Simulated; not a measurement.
Cell and atoms of amorphous Hf₁₈O₃₉W:

```yaml
crystal:
  lattice:
    - [9.36875, 0.14501, 0.01198]
    - [0.14501, 9.21240, -0.32503]
    - [0.01198, -0.32503, 8.97768]
  atoms:
    - { symbol: Hf, position: [0.40262, 0.71832, 0.59296] }
    - { symbol: Hf, position: [0.60490, 0.97237, 0.93149] }
    - { symbol: Hf, position: [0.89693, 0.67713, 0.78688] }
    - { symbol: Hf, position: [0.03841, 0.73462, 0.44791] }
    - { symbol: Hf, position: [0.05075, 0.38165, 0.90846] }
    - { symbol: Hf, position: [0.24276, 0.74859, 0.93146] }
    - { symbol: Hf, position: [0.10810, 0.12947, 0.42579] }
    - { symbol: Hf, position: [0.70893, 0.64235, 0.40135] }
    - { symbol: Hf, position: [0.09172, 0.01010, 0.78236] }
    - { symbol: Hf, position: [0.42876, 0.36447, 0.75984] }
    - { symbol: Hf, position: [0.93169, 0.93626, 0.16854] }
    - { symbol: Hf, position: [0.55303, 0.33093, 0.43150] }
    - { symbol: Hf, position: [0.32992, 0.18761, 0.05477] }
    - { symbol: Hf, position: [0.56317, 0.63730, 0.03001] }
    - { symbol: Hf, position: [0.25379, 0.48685, 0.27333] }
    - { symbol: Hf, position: [0.93482, 0.36763, 0.25147] }
    - { symbol: Hf, position: [0.74662, 0.28988, 0.83878] }
    - { symbol: Hf, position: [0.76466, 0.98058, 0.55341] }
    - { symbol: O, position: [0.51976, 0.80492, 0.24271] }
    - { symbol: O, position: [0.22626, 0.01112, 0.96513] }
    - { symbol: O, position: [0.49161, 0.04970, 0.12304] }
    - { symbol: O, position: [0.63118, 0.31801, 0.64932] }
    - { symbol: O, position: [0.70793, 0.61087, 0.18033] }
    - { symbol: O, position: [0.02210, 0.58317, 0.27366] }
    - { symbol: O, position: [0.23950, 0.64082, 0.45541] }
    - { symbol: O, position: [0.09051, 0.90495, 0.33557] }
    - { symbol: O, position: [0.71710, 0.74000, 0.89603] }
    - { symbol: O, position: [0.94722, 0.86830, 0.66112] }
    - { symbol: O, position: [0.50113, 0.18003, 0.89545] }
    - { symbol: O, position: [0.59701, 0.08796, 0.41554] }
    - { symbol: O, position: [0.42039, 0.34189, 0.23375] }
    - { symbol: O, position: [0.87834, 0.62522, 0.55394] }
    - { symbol: O, position: [0.22844, 0.81607, 0.72096] }
    - { symbol: O, position: [0.75259, 0.40627, 0.37097] }
    - { symbol: O, position: [0.37457, 0.32749, 0.54842] }
    - { symbol: O, position: [0.01818, 0.83833, 0.97127] }
    - { symbol: O, position: [0.38611, 0.58460, 0.76687] }
    - { symbol: O, position: [0.25315, 0.29705, 0.86256] }
    - { symbol: O, position: [0.86824, 0.36267, 0.04239] }
    - { symbol: O, position: [0.45389, 0.81606, 0.93492] }
    - { symbol: O, position: [0.18454, 0.09763, 0.62354] }
    - { symbol: O, position: [0.51352, 0.55715, 0.45063] }
    - { symbol: O, position: [0.97796, 0.14229, 0.21888] }
    - { symbol: O, position: [0.14927, 0.35593, 0.11249] }
    - { symbol: O, position: [0.90193, 0.12067, 0.50266] }
    - { symbol: O, position: [0.83063, 0.83487, 0.35897] }
    - { symbol: O, position: [0.09304, 0.58939, 0.86120] }
    - { symbol: O, position: [0.32766, 0.61430, 0.09805] }
    - { symbol: O, position: [0.96336, 0.18893, 0.82983] }
    - { symbol: O, position: [0.28719, 0.09169, 0.27757] }
    - { symbol: O, position: [0.75860, 0.00233, 0.07289] }
    - { symbol: O, position: [0.61550, 0.79890, 0.56908] }
    - { symbol: O, position: [0.71745, 0.05781, 0.76258] }
    - { symbol: O, position: [0.58949, 0.44165, 0.92278] }
    - { symbol: O, position: [0.11481, 0.34409, 0.39268] }
    - { symbol: O, position: [0.86865, 0.45813, 0.78406] }
    - { symbol: O, position: [0.36783, 0.90956, 0.47808] }
    - { symbol: W, position: [0.45366, 0.97880, 0.31884] }
```

Methods: PBE, scalar-relativistic without spin-orbit coupling; r2SCAN, scalar-relativistic without spin-orbit coupling; HSE06, scalar-relativistic without spin-orbit coupling. Neutral PBE cell, which sets geometry, pressure and energy: sampling: a 2×2×2 Γ-centred mesh; Fermi-Dirac width 0.02 eV; no spin polarisation. Exact exchange is cut at the faces of this 9 Å cell, which leaves hybrid gaps a finite-size error.

It comes from a melt-quench run on a machine-learned potential (CHGNet), relaxed afterwards by DFT. O atoms were pushed apart during the dynamics, to hinder bonds among them. The hot cell started wider than the set density and was brought back towards it in steps. It is the lowest in DFT energy of 2 quenches. It is a model cell: composition and starting density were chosen by hand, and all elements were melted together. No dispersion term was used. The quench was far faster than any real one, so the model tends to hold more defects than a real film. A cell of this size samples the disorder only roughly. Volume and shape were free in the relaxation.

Problem. Give the pressure, the energy against reference phases and the spacing of the highest filled and lowest empty levels.

Solution. 
| Property | Value |
|---|---|
| Pressure on a 2×2×2 Γ-centred mesh | 0.02 GPa |
| Largest force and stress component on that mesh (the relaxation ran on the zone centre alone) | 0.08 eV/Å and 0.1 GPa |
| Energy relative to HfO2 (P2_1/c) + WO3 (P4/nmm) (lowest mix at this level among the phases computed, not always the ambient ones) | 0.209 eV/atom |
| Gap between localised states on a 2×2×2 Γ-centred mesh (PBE) | 3.18 eV |
| Gap between localised states at the zone centre (PBE) | 3.24 eV |
| Gap between localised states at the zone centre (r2SCAN) | 3.56 eV |
| Gap between localised states at the zone centre (HSE06) | 4.62 eV |
| Distance between the nearest levels spread over more than a fifth of the atoms or a third of the atoms of their main element (six at least) (PBE, zone centre) | 4.04 eV |

Problem. At PBE and the zone centre, how localised are the states just below and above the Fermi level (participation number: the atoms over which a state spreads)?

Solution. The highest filled state is spread over 9.5 atoms' worth, largest on O39, with weights by element (charge in smoothed Voronoi cells) O 0.95, Hf 0.04, W 0.01. The lowest empty state is spread over 4.0 atoms' worth, largest on W58, with weights by element (charge in smoothed Voronoi cells) W 0.46, O 0.41, Hf 0.13.

At PBE the levels at both edges of the gap are localised (band-tail or defect states), and the nearest spread-out levels lie 4.0 eV apart at the zone centre.

Neighbours within Hf-Hf 3.34 Å, Hf-O 2.64 Å, Hf-W 3.19 Å, O-O 1.58 Å, O-W 2.51 Å, W-W 3.04 Å count as bonded. Two cations that share two anions don't count as bonded, nor two that share one unless they lie closer than Hf-Hf 3.25 Å, Hf-W 3.10 Å, W-W 2.95 Å.

Added carriers, by PBE, scalar-relativistic without spin-orbit coupling on the zone centre alone. Charged cells keep the cell fixed and stand in a uniform background, with no image correction, at a width of 0.01 eV; where the count is odd the moment is locked at 1 μB, unless the neutral cell bore moments. Each starts from the undistorted neutral geometry alone. PBE's self-interaction favours spread-out carriers, so it can miss traps that a hybrid finds.

Problem. What happens at PBE when the cell takes an extra electron and the atoms relax?

Solution. Relaxation lowers the charged cell by 0.50 eV. The largest moves are O21 0.16 Å, Hf18 0.11 Å, O57 0.10 Å, O51 0.08 Å. The level that holds the added charge spreads over 3.5 atoms' worth, most on W58 (weight 0.51): a localised (trapped) carrier, which neighbours of that atom can share. No bond crosses its cut-off with a change of over 0.15 Å (metal-metal contacts aside). Made neutral again at that geometry, the cell lies +0.57 eV from the neutral start.

Problem. What happens at PBE when the cell takes a hole and the atoms relax?

Solution. Relaxation lowers the charged cell by 0.11 eV. The largest moves are O19 0.11 Å, O23 0.09 Å, O21 0.06 Å, O39 0.06 Å. The level that was emptied spreads over 8.7 atoms' worth, most on O39 (weight 0.23): a partly localised carrier. No bond crosses its cut-off with a change of over 0.15 Å (metal-metal contacts aside). Made neutral again at that geometry, the cell lies +0.19 eV from the neutral start.
